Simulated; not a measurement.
The parent structure is AlN in the zinc blende structure (space group F-43m, No. 216; a = 4.378 Å). Axes: x, y, z lie along the cube axes.

Calculations: plane-wave PAW DFT at the PBEsol level (unnamed code 420 eV), no SOC.

Now apply this change: an isotropic linear strain of −3.00 %, atoms relaxed at fixed cell.

### Question
Predict the stress tensor and what it implies for the stiffness.

### Answer
Stress of the strained cell less that of the base (GPa, compression positive):
```
  21.83    0.00    0.00
   0.00   21.83    0.00
   0.00    0.00   21.83
```

Then B = −ΔP/(ΔV/V₀) with ΔV/V₀ = -0.0873 gives secant stiffness values (nonlinear terms included at this strain): B ≈ 250 GPa.

As a check, the harmonic strain energy −½ V₀ Δσ:ε is 64 meV/atom; the computed energy rise is 58 meV/atom.

No phonon test of stability was made. This is not the structure that AlN has at room temperature and ambient pressure.
